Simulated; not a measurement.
# Formation energies hydrides: r2SCAN from PBE

Each is the energy of the compound less that of its elements in their usual solids (graphite, black P, α-B, solid Br, I and Hg) or diatomic gases, per atom. Values in eV/atom. Rows that turn metallic or change their spin order or moment between the two levels are left out.

All numbers come from an electronic-structure code, plane waves with PAW, the program's default PAW set, cutoff 420 eV, 500 eV for r2SCAN. The structures are at rest with PBE; other levels are single points on them. Neutral cells; Fermi-Dirac smearing of at most 0.10 eV in the solids, energies taken to zero width. The lattices are those relaxed with PBE, so at other levels the solids can be strained, which adds to the spread. A dispersion term (D3(BJ), or D4 for r2SCAN) was computed beside these levels and is taken off wherever the name lacks it. Static lattices, no vibrational contributions. The runs are scalar-relativistic, without spin-orbit coupling. † marks rows with a model cell or a structure that isn't matched here to a measured phase.

```
system                          spin state with PBE    PBE      r2SCAN
------------------------------  -------------------  -----  ----------
1. BaTiH3 (cubic perovskite) †  solids without spin  -0.16       -0.22
2. CsSnH3 (cubic perovskite) †  solids without spin   0.08        0.04
3. Li2MgH4 (spinel) †           solids without spin  -0.29       -0.35
4. K2SiH6 (Fm-3m) †             solids without spin  -0.18       -0.25
5. Li2AuH6 (Fm-3m) †            solids without spin   0.00  (withheld)
6. SrLiH3 (cubic perovskite) †  solids without spin  -0.51       -0.61
7. Zr2H3 (Pn-3m) †              solids without spin  -0.51       -0.57
8. MgH2 (rutile)                solids without spin  -0.18       -0.27
```

### Question
Use a least-squares line through the complete rows, the r2SCAN value on the PBE value, to estimate the missing value.

### Answer
With x = the PBE value and y = the r2SCAN value, the seven complete rows give Σx = -1.75, Σy = -2.23, Σx² = 0.7011, Σxy = 0.8353. The slope is b = (nΣxy − ΣxΣy)/(nΣx² − (Σx)²) = 1.054 and the intercept a = (Σy − bΣx)/n = -0.055 eV/atom. The fitted rows themselves scatter about the line by 0.02 eV/atom (root mean square; median size 0.01), most for row 8 (-0.03). For row 5, x = 0.00 gives y = -0.055 + (1.054) × (0.00) = -0.06 eV/atom. The run itself gives -0.02 eV/atom, so the line misses by 0.04 eV/atom.
